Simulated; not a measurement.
# AlV (space group Cmmm, No. 65; a cell from a computed database, its experimental status unchecked)

AlV has the orthorhombic space group Cmmm (No. 65), Pearson symbol oS4. Conventional cell: a = 3.5783 Å, b = 3.8917 Å, c = 4.0321 Å, α = β = γ = 90.00°. Al on 2a has 4 Al at 2.643 Å and 8 V at 2.695–2.802 Å (cuboctahedral). V on 2c is surrounded by 4 V at 2.643 Å and 2 V at 3.578 Å and 4 V at 3.892–4.032 Å and 8 Al at 2.695–2.802 Å. (Neighbours: up to the widest gap in distance over summed covalent radii, below 1.35, at either atom.)
(The calculation used a cell of 2 atoms; values per cell refer to that cell.)

Calculations: r2SCAN, spin-orbit coupling left out. k-mesh 18×18×12 (Γ-centred); smearing 0.05 eV (Fermi–Dirac).

- Volume per atom: 14.04 Å³
- Density: 4.61 g/cm³
- Band gap: zero
- Total energy: -1729.020 eV/atom (σ→0; compares only within this code and set-up)

No phonon test of stability was made. Seeded moments were not kept for the base. The final runs are not spin-polarised.
